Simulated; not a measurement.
## A computed series for Zr: response to strain

Consider Zr in the hcp (Mg type) structure (space group P6_3/mmc, No. 194; a = 3.2304 Å, c = 5.1788 Å; relaxed with 0.1 eV smearing). Axes: x lies along a and z along c of the hexagonal cell.

Strains are applied to the cell and any free atomic positions relax; under biaxial strain the out-of-plane vector relaxes too.

All numbers come from an electronic-structure code, PBE, PAW, cutoff 420 eV, scalar-relativistic without spin-orbit coupling.

Notes on the quantities. pressure: mean of the normal stresses, compression positive; energy relative to the base: free energy F.

```json
[
 {"variant": "base", "pressure": "0.0 GPa", "energy relative to the base": "0 meV/atom", "shortest interatomic distance": "3.191 Å"},
 {"variant": "biaxial strain −2.52 %, plane normal [001], relaxed out of plane", "pressure": "2.5 GPa", "energy relative to the base": "–", "shortest interatomic distance": "3.149 Å"},
 {"variant": "isotropic strain +0.89 %", "pressure": "-2.4 GPa", "energy relative to the base": "+4.8 meV/atom", "shortest interatomic distance": "3.220 Å"},
 {"variant": "isotropic strain +1.25 %", "pressure": "-3.3 GPa", "energy relative to the base": "+9.3 meV/atom", "shortest interatomic distance": "3.231 Å"},
 {"variant": "isotropic strain +4.03 %", "pressure": "-9.0 GPa", "energy relative to the base": "+91 meV/atom", "shortest interatomic distance": "3.320 Å"},
 {"variant": "uniaxial strain ε_xx = −5.23 %", "pressure": "5.0 GPa", "energy relative to the base": "+28 meV/atom", "shortest interatomic distance": "3.061 Å"},
 {"variant": "uniaxial strain ε_xx = +5.71 %", "pressure": "-4.7 GPa", "energy relative to the base": "+28 meV/atom", "shortest interatomic distance": "3.210 Å"},
 {"variant": "uniaxial strain ε_zz = +1.29 %", "pressure": "-1.2 GPa", "energy relative to the base": "+1.9 meV/atom", "shortest interatomic distance": "3.218 Å"},
 {"variant": "tensor shear ε_xy = −2.07 %", "pressure": "0.0 GPa", "energy relative to the base": "+4.0 meV/atom", "shortest interatomic distance": "3.163 Å"}
]
```

Stability against distortions was not tested. The final runs are not spin-polarised.
